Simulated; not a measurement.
Start from an ordered model of ZnInGaO₄ (space group R3m, No. 160), with Ga and Zn in separate layers; in the real crystal they share one site at random.

```yaml
crystal:
  lattice:
    - [1.65535, 0.95571, 8.58736]
    - [-1.65535, 0.95571, 8.58736]
    - [0.00000, -1.91143, 8.58736]
  atoms:
    - { symbol: In, position: [0.99693, 0.99693, 0.99693] }
    - { symbol: Ga, position: [0.21290, 0.21290, 0.21290] }
    - { symbol: Zn, position: [0.78126, 0.78126, 0.78126] }
    - { symbol: O, position: [0.13651, 0.13651, 0.13651] }
    - { symbol: O, position: [0.87897, 0.87897, 0.87897] }
    - { symbol: O, position: [0.28863, 0.28863, 0.28863] }
    - { symbol: O, position: [0.70480, 0.70480, 0.70480] }
```

Cartesian axes are those of the cell as printed.

Method: r2SCAN/PAW, scalar-relativistic without spin-orbit coupling.

Base values:

Electron mass: 0.22 mₑ (at Γ)
Band gap: 1.77 eV

One thing is altered: biaxial strain −0.54 %, plane normal [001], relaxed out of plane (Cartesian); in-plane lattice clamped, the cell height and the atoms free.

Question: Estimate the effect on the electron mass, out-of-plane strain and band gap.

Answer: The electron mass stays 0.22 mₑ (at Γ); the out-of-plane strain is +0.52 %; the band gap stays 1.77 eV.

Masses are band curvatures over ±0.01 Å⁻¹ around the edge. Stability against distortions was not tested.
